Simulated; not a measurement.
Surface: C(100) 2x1 dimer surface, 2 rows of 3 dimers, 6 layers, bottom layer H-capped and fixed; cell 10.1 x 7.5 Å; about 4 Å thick over the host's atoms, 24 atoms held. All values below come from PBE-D3(BJ) (plane waves to 420 eV, PAW). k mesh 1 x 2 x 1. The slab states were run without spin polarisation. No Hubbard U. Slab thickness, cell and mesh are as stated and are not converged limits. Barriers come from a climbing-image nudged elastic band between relaxed ends, or a saddle search from its top (force threshold 0.05 eV/Å), without zero-point or thermal terms. A partial Hessian shows a single imaginary mode at the top, within the atoms moved. The ends were relaxed from one prepared geometry each.

Structure at the top of the path for: the adsorbed fragment of DMZ loses a further alkyl to the nearest free site, starting from the product of an earlier step (DMZ dissociates at its Zn-C bond, Zn on C and C on C (intradimer)).

```
CELL_PARAMETERS angstrom
     10.06043     0.00000     0.00000
      0.00000     7.54532     0.00000
      0.00000     0.00000    24.00000
ATOMIC_POSITIONS crystal
  C  0.11810 0.08364 0.26025
  C  0.25705 0.08337 0.26178
  C  0.07016 0.25253 0.23245
  C  0.30358 0.25084 0.23279
  C  0.18721 0.25179 0.19085
  C  0.43708 0.25016 0.19587
  C  0.18795 0.08408 0.15701
  C  0.43714 0.08336 0.15502
  C  0.07012 0.08358 0.11803
  C  0.30506 0.08336 0.11785
  C  0.10604 0.25000 0.08385
  C  0.26896 0.25000 0.08386
  H  0.06344 0.25000 0.04167
  H  0.31158 0.25000 0.04167
  C  0.10832 0.41667 0.26552
  C  0.25710 0.41665 0.26474
  C  0.07016 0.58081 0.23245
  C  0.30358 0.58248 0.23280
  C  0.18721 0.58153 0.19086
  C  0.43708 0.58317 0.19587
  C  0.18729 0.41666 0.15695
  C  0.43701 0.41666 0.15490
  C  0.06992 0.41667 0.11792
  C  0.30480 0.41667 0.11787
  C  0.10604 0.58333 0.08385
  C  0.26896 0.58333 0.08386
  H  0.06344 0.58333 0.04167
  H  0.31158 0.58333 0.04167
  C  0.11810 0.74969 0.26025
  C  0.25705 0.74996 0.26178
  C  0.07025 0.91667 0.23207
  C  0.30402 0.91666 0.23227
  C  0.18821 0.91666 0.18999
  C  0.43706 0.91666 0.19624
  C  0.18796 0.74925 0.15701
  C  0.43714 0.74997 0.15502
  C  0.07012 0.74975 0.11804
  C  0.30506 0.74997 0.11785
  C  0.10604 0.91667 0.08385
  C  0.26896 0.91667 0.08386
  H  0.06344 0.91666 0.04167
  H  0.31158 0.91667 0.04167
  C  0.61655 0.08422 0.26089
  C  0.75530 0.08432 0.26042
  C  0.57024 0.25168 0.23123
  C  0.80387 0.25261 0.23241
  C  0.68786 0.25330 0.19086
  C  0.93741 0.25030 0.19626
  C  0.68774 0.08455 0.15710
  C  0.93739 0.08363 0.15524
  C  0.57004 0.08364 0.11801
  C  0.80507 0.08355 0.11798
  C  0.60604 0.25000 0.08385
  C  0.76896 0.25000 0.08386
  H  0.56344 0.25000 0.04167
  H  0.81158 0.25000 0.04167
  C  0.60456 0.41668 0.26553
  C  0.76761 0.41667 0.26828
  C  0.57024 0.58165 0.23123
  C  0.80387 0.58073 0.23241
  C  0.68786 0.58003 0.19086
  C  0.93741 0.58304 0.19626
  C  0.68787 0.41667 0.15670
  C  0.93742 0.41667 0.15510
  C  0.56995 0.41667 0.11783
  C  0.80522 0.41667 0.11779
  C  0.60604 0.58333 0.08385
  C  0.76896 0.58333 0.08386
  H  0.56344 0.58333 0.04167
  H  0.81158 0.58333 0.04167
  C  0.61655 0.74911 0.26089
  C  0.75530 0.74902 0.26043
  C  0.56998 0.91667 0.23191
  C  0.80411 0.91667 0.23240
  C  0.68699 0.91667 0.18999
  C  0.93734 0.91667 0.19631
  C  0.68774 0.74878 0.15710
  C  0.93739 0.74970 0.15524
  C  0.57005 0.74969 0.11801
  C  0.80507 0.74978 0.11798
  C  0.60604 0.91667 0.08385
  C  0.76896 0.91667 0.08386
  H  0.56344 0.91666 0.04167
  H  0.81158 0.91667 0.04167
  Zn 0.48113 0.41657 0.32613
  C  0.82418 0.41666 0.32698
  H  0.79084 0.29833 0.34967
  H  0.93402 0.41665 0.32513
  H  0.79087 0.53501 0.34966
  C  0.28807 0.41648 0.34645
  H  0.36175 0.41583 0.38504
  H  0.23201 0.53812 0.35346
  H  0.23148 0.29522 0.35335
```

```json
{
  "forward_barrier": "1.58 eV",
  "backward_barrier": "1.22 eV",
  "path_length": "5.95 Å",
  "band_iterations": "13",
  "movable_images": "7",
  "Barrier without the D3 term at these geometries": "1.77 eV",
  "Highest plain CHGNet energy over the start along the first path, which was laid between the DFT ends": "0.71 eV",
  "cost_of_this_run": "around 60 core-minutes (rough)"
}
```

Here DMZ is dimethylzinc.
